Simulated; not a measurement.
Defect calculation: Co_W in bcc W

Method: PBE, PAW (plane waves to 420 eV). Details: 54-site cell; 4×4×4 shifted k-points; start: the W site; no spin–orbit coupling; no Hubbard U; not converged in cell size; the relaxation kept the symmetry of the starting site.

Neighbours after relaxation, in Å: of the Co atom: W 2.75, W 2.75, W 2.75, W 2.75, W 2.75, W 2.75, W 2.75, W 2.75 (the full first shell).

Formation energies E_f are those of the neutral cell. Chemical conditions: host crystal and elements as references (Δμ(W) = 0.00 eV, Δμ(Co) = 0.00 eV; Co taken from its element, since no compound that bounds it was computed at this level; only phases computed here count, gases as isolated molecules at 0 K). Reference phases: Co: hcp Co, ferromagnetic, W: bcc W.

| charge | moment (μB) | largest move off a lattice site (Å) | E_f, host crystal and elements as references (eV) |
|---|---|---|---|
| 0 | 1.89 | 0.03 | 0.95 |

The host is a metal, so the moment needn't be a whole number and the defect has no charge transition levels. Only one starting moment (2 μB) was tried.

All states together cost roughly 30 core-minutes.
